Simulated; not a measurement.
Given:

Host crystal: wurtzite AlN, with a band gap (PBE, scalar-relativistic without spin-orbit coupling).

End structure of H on the 1x1 (10-10) surface of wurtzite AlN (cut with top plane Al + N), one in a 2x1 cell, started at the site 'hollow Al':

```yaml
crystal:
  lattice:
    - [6.26051, 0.00000, 0.00000]
    - [0.00000, 5.01816, 0.00000]
    - [0.00000, 0.00000, 28.50000]
  atoms:
    - { symbol: Al, position: [0.25000, 0.02241, 0.35083] }
    - { symbol: Al, position: [0.75000, 0.02241, 0.35083] }
    - { symbol: N, position: [0.25000, 0.37314, 0.34316] }
    - { symbol: N, position: [0.75000, 0.37314, 0.34316] }
    - { symbol: Al, position: [0.00000, 0.48987, 0.37024] }
    - { symbol: Al, position: [0.50000, 0.48987, 0.37024] }
    - { symbol: N, position: [0.00000, 0.87145, 0.37292] }
    - { symbol: N, position: [0.50000, 0.87145, 0.37292] }
    - { symbol: Al, position: [0.00000, 0.99850, 0.43815] }
    - { symbol: Al, position: [0.50000, 0.99850, 0.43815] }
    - { symbol: N, position: [0.00000, 0.37756, 0.43675] }
    - { symbol: N, position: [0.50000, 0.37756, 0.43675] }
    - { symbol: Al, position: [0.25000, 0.49439, 0.46754] }
    - { symbol: Al, position: [0.75000, 0.49439, 0.46754] }
    - { symbol: N, position: [0.25000, 0.87668, 0.46832] }
    - { symbol: N, position: [0.75000, 0.87668, 0.46832] }
    - { symbol: Al, position: [0.24999, 0.99669, 0.53200] }
    - { symbol: Al, position: [0.75000, 0.99561, 0.53229] }
    - { symbol: N, position: [0.24999, 0.37740, 0.53141] }
    - { symbol: N, position: [0.74999, 0.37794, 0.53180] }
    - { symbol: Al, position: [0.00188, 0.49732, 0.56263] }
    - { symbol: Al, position: [0.49810, 0.49732, 0.56263] }
    - { symbol: N, position: [0.00174, 0.87797, 0.56336] }
    - { symbol: N, position: [0.49825, 0.87796, 0.56336] }
    - { symbol: Al, position: [0.99312, 0.99488, 0.62788] }
    - { symbol: Al, position: [0.50683, 0.99489, 0.62786] }
    - { symbol: N, position: [0.00180, 0.37450, 0.62687] }
    - { symbol: N, position: [0.49813, 0.37450, 0.62687] }
    - { symbol: Al, position: [0.24997, 0.49116, 0.66074] }
    - { symbol: Al, position: [0.74996, 0.51895, 0.64990] }
    - { symbol: N, position: [0.24999, 0.87285, 0.65678] }
    - { symbol: N, position: [0.74995, 0.87267, 0.65657] }
    - { symbol: H, position: [0.25011, 0.94347, 0.69075] }
```

Set-up: 33 atoms, 8.9 Å thick at the start under the adsorbate (thin: gaps and levels are the slab's own); mesh 3x4x1; 0.01 eV smearing; dipole correction on; 16 atoms held, the rest relaxed; no symmetry held; spin-polarised, ending with about 1.0 μB a cell; orders that need a larger cell were not tried, no spin-orbit, no U, no dispersion correction. At the end it is bonded to N. In PBE it is, or lies within 0.03 eV of, the lowest of the starts that converged.

A negative adsorption energy means that the adsorbate is more stable on the surface than in its reference.

Q: Predict the adsorption energy against ½ H2(g) from PBE run with an electronic-structure code.

A: -0.23 eV

Q: Predict the change of the step from the bottom to the top vacuum level, against the clean slab from PBE.

A: 0.42 eV
